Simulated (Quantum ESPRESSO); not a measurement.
Quantum ESPRESSO 7.5, DFT, PBE, plane waves, SSSP 1.1.2 efficiency PBE: W(110) slab of 6 layers, 1x1 (W6), unrelaxed, 6 atoms. Basis and mesh were picked for this test and aren't claimed converged.

```yaml
cell: 3.17, 2.74, 23.19 Å; 90, 90, 54.7°
task: scf
k mesh: 6×6×1
ecutwfc: 45 Ry
ecutrho: 360 Ry
occupations: smearing
smearing: mv
degauss: 0.02 Ry
conv_thr: 6e-09 Ry
tprnfor: true
tstress: false
k-point pools (-nk): 8
diagonalization: david (default)
k-points computed: 13
bands: 50
electrons: 84
G-vectors of the density: 127827
FFT grid: 40×32×270
symmetry_operations: 8
```

Settings of this run: mixing_mode = TF, mixing_beta = 0.2, mixing_ndim = 8; 8 ranks.

```
SCF iteration  band solver's avg # of iterations (first pass)  estimated scf accuracy (Ry)
-------------  ----------------------------------------------  ---------------------------
1                                                         2.0                   1.15850111
2                                                         1.0                   0.85519717
3                                                         2.0                   0.05567934
4                                                         2.6                   0.04597498
5                                                         2.4                   0.09248197
6                                                         2.5                   0.26999228
7                                                         1.8                   0.11125696
8                                                         1.8                   0.01811770
9                                                         5.6                   0.00721160
10                                                        3.8                   0.00673727
11                                                        2.2                   0.00354245
12                                                        3.8                   0.00831024
13                                                        2.0                   0.00428624
14                                                        3.2                   0.00492551
15                                                        6.5                   0.01149069
16                                                        3.0                   0.00116348
17                                                        5.6                   0.00364463
18                                                        5.0                   0.00166637
19                                                        1.8                   0.00028009
20                                                        3.5                   0.00031070
21                                                        3.8                   0.00098479
22                                                        3.0                   0.00006656
23                                                        3.0                   0.00002393
24                                                        3.8                   0.00001663
25                                                        1.9                   0.00000768
26                                                        2.7                   0.00000619
27                                                        3.4                   0.00001032
28                                                        2.5                   0.00000261
29                                                        3.5                   0.00000129
30                                                        3.3                   0.00000148
31                                                        2.1                   0.00000007
32                                                        5.5                   0.00000061
33                                                        4.1                   0.00000004
34                                                        2.6                   0.00000001
35                                                        3.4                   0.00000004
36                                                        3.5                      4.7E-09
```

It converged after 36 SCF iterations.

Problem. Which change of one setting makes this cycle converge in far fewer steps?

Solution. Several could match; the one computed here: mixing_mode = plain (14 SCF iterations), all else kept. The other changes of this size gave: mixing_beta = 1 (18); mixing_beta = 0.7 (19); mixing_mode = local-TF (25); mixing_beta = 0.4 (27); mixing_beta = 0.1 (41). The first change moves the result by: energy under 0.001 meV/atom, forces (largest component) 1.3 meV/Å. Counts are of single runs.
